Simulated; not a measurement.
Consider TlPO$_{4}$ (space group Cmcm, No. 63).

```xyz
12
Lattice="2.7206 -4.0662 0.0000 2.7206 4.0662 0.0000 0.0000 0.0000 7.1459" Properties=species:S:1:pos:R:3 pbc="T T T"
Tl     0.0000     0.0000     3.5730
Tl     0.0000     0.0000     0.0000
P      2.7206    -1.1943     1.7865
P      2.7206     1.1943     5.3594
O      2.7206     1.9748     4.0419
O      2.7206    -1.9748     3.1040
O      2.7206    -1.9748     0.4689
O      2.7206     1.9748     6.6770
O      3.9947     0.2723     5.3594
O      1.4466    -0.2723     1.7865
O      3.9947    -0.2723     1.7865
O      1.4466     0.2723     5.3594
```

Cartesian axes are those of the cell as printed.

Calculations: PBEsol, spin-orbit coupling left out.

The change: a pure shear with ε_yz = ε_zy = 0.0154, atoms relaxed at fixed cell.

**Question.** Predict the stress tensor and what it implies for the stiffness.

**Answer.** Stress of the strained cell less that of the base (GPa, compression positive):
```
   0.05    0.00    0.00
   0.00    0.05   -0.86
   0.00   -0.86    0.05
```

Then −Δσ/γ with γ = 2ε = 0.0308 gives secant stiffness values (nonlinear terms included at this strain): C44 ≈ 28 GPa.

Whether these cells are dynamically stable was not tested.
